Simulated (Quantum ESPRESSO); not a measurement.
Quantum ESPRESSO 7.5, DFT, PBE, plane waves, PseudoDojo 0.5 standard norm-conserving PBE (local tails restored to the Coulomb form): fcc Ni, atoms displaced, 4 atoms, spin-polarised from a ferromagnetic start (nspin = 2, starting_magnetization 0.1 on Ni). Basis and mesh were picked for this test and aren't claimed converged.

```
Property                                                                     Value
-------------------------------------------------  -------------------------------
cell                                               3.52, 3.52, 3.52 Å; 90, 90, 90°
distance to the nearest atom                                        2.44 to 2.45 Å
task                                                                           scf
k mesh                                                                       4×4×4
ecutwfc                                                                      98 Ry
ecutrho                                                                     392 Ry
occupations                                                               smearing
smearing                                                                        mv
degauss                                                                    0.02 Ry
conv_thr                                                                  4e-09 Ry
tprnfor                                                                       true
tstress                                                                      false
k-point pools (-nk)                                                             24
diagonalization                                                    david (default)
mixing_mode                                                        plain (default)
mixing_beta                                                          0.7 (default)
mixing_ndim                                                            8 (default)
k-points computed (for each spin) (base settings)                               36
bands (base settings)                                                           43
electrons (base settings)                                                       72
G-vectors of the density (base settings)                                     38641
FFT grid (base settings)                                                  45×45×45
```

Hardware: AMD EPYC (Zen 5), 96 cores on 1 socket, no SMT, 12 L3 cache groups.

Times are wall-clock medians of two to five runs, from launch to exit, with nothing else on the machine. Processes are pinned to neighbouring cores unless said otherwise. The build: conda-forge: Open MPI 5.0, OpenMP, OpenBLAS 0.3.34 (pthreads), FFTW, ScaLAPACK, ELPA; another build can shift the numbers. Scratch files lie in a memory file system. The time of a restarted run leaves out the earlier run that it starts from.

First run (96 ranks, nbnd = 43 (default), disk_io = low (default), verbosity = low (default), startingpot = atomic (default), startingwfc = atomic+random (default), start = no earlier run (default)):

```
     init_run     :      0.18s CPU      0.25s WALL (       1 calls)
     electrons    :      3.84s CPU      4.04s WALL (       1 calls)
     forces       :      0.03s CPU      0.05s WALL (       1 calls)

     Called by init_run:
     wfcinit      :      0.05s CPU      0.08s WALL (       1 calls)
     potinit      :      0.02s CPU      0.06s WALL (       1 calls)
     hinit0       :      0.10s CPU      0.10s WALL (       1 calls)

     Called by electrons:
     c_bands      :      2.90s CPU      3.04s WALL (      14 calls)
     sum_band     :      0.45s CPU      0.47s WALL (      14 calls)
     v_of_rho     :      0.17s CPU      0.23s WALL (      14 calls)
     mix_rho      :      0.03s CPU      0.03s WALL (      14 calls)

     Called by c_bands:
     init_us_2    :      0.05s CPU      0.05s WALL (      90 calls)
     cegterg      :      1.70s CPU      1.84s WALL (      42 calls)

     Called by *egterg:
     cdiaghg      :      0.17s CPU      0.17s WALL (     119 calls)
     h_psi        :      1.32s CPU      1.43s WALL (     125 calls)
     g_psi        :      0.01s CPU      0.01s WALL (      80 calls)

     Called by h_psi:
     h_psi:calbec :      0.07s CPU      0.07s WALL (     125 calls)
     vloc_psi     :      1.19s CPU      1.27s WALL (     125 calls)
     add_vuspsi   :      0.05s CPU      0.05s WALL (     125 calls)

     General routines
     calbec       :      0.08s CPU      0.08s WALL (     137 calls)
     fft          :      0.11s CPU      0.14s WALL (     283 calls)
     ffts         :      0.01s CPU      0.01s WALL (      28 calls)
     fftw         :      1.37s CPU      1.45s WALL (   10028 calls)

     Parallel routines

     PWSCF        :      4.11s CPU      4.43s WALL
```

Second run:

```
     init_run     :      0.27s CPU      0.36s WALL (       1 calls)
     electrons    :      7.16s CPU      7.54s WALL (       1 calls)
     forces       :      0.05s CPU      0.05s WALL (       1 calls)

     Called by init_run:
     wfcinit      :      0.14s CPU      0.18s WALL (       1 calls)
     potinit      :      0.03s CPU      0.07s WALL (       1 calls)
     hinit0       :      0.10s CPU      0.10s WALL (       1 calls)

     Called by electrons:
     c_bands      :      6.06s CPU      6.35s WALL (      13 calls)
     sum_band     :      0.73s CPU      0.78s WALL (      13 calls)
     v_of_rho     :      0.17s CPU      0.23s WALL (      13 calls)
     mix_rho      :      0.03s CPU      0.03s WALL (      13 calls)

     Called by c_bands:
     init_us_2    :      0.06s CPU      0.06s WALL (      84 calls)
     cegterg      :      4.63s CPU      4.91s WALL (      39 calls)

     Called by *egterg:
     cdiaghg      :      0.77s CPU      0.77s WALL (     110 calls)
     h_psi        :      3.09s CPU      3.30s WALL (     116 calls)
     g_psi        :      0.03s CPU      0.03s WALL (      74 calls)

     Called by h_psi:
     h_psi:calbec :      0.13s CPU      0.14s WALL (     116 calls)
     vloc_psi     :      2.82s CPU      2.96s WALL (     116 calls)
     add_vuspsi   :      0.11s CPU      0.11s WALL (     116 calls)

     General routines
     calbec       :      0.15s CPU      0.15s WALL (     128 calls)
     fft          :      0.12s CPU      0.15s WALL (     264 calls)
     ffts         :      0.01s CPU      0.01s WALL (      26 calls)
     fftw         :      3.16s CPU      3.34s WALL (   19174 calls)

     Parallel routines

     PWSCF        :      7.58s CPU      8.10s WALL
```

Both blocks come from the same system on the same machine. Which change was made from the first run to the second?
A) nbnd = 90
B) disk_io = medium
C) verbosity = high
D) startingpot = file, startingwfc = file, start = density and orbitals of a run with one atom 0.03 Å away

A, nbnd = 90. The largest move is in FFTs of H·ψ (vloc_psi): 1.3 s to 3.0 s. The other changes gave 4.8 s (disk_io = medium), 5.3 s (verbosity = high), 6.0 s (startingpot = file, startingwfc = file, start = density and orbitals of a run with one atom 0.03 Å away), against 8.9 s here and 5.2 s at first.
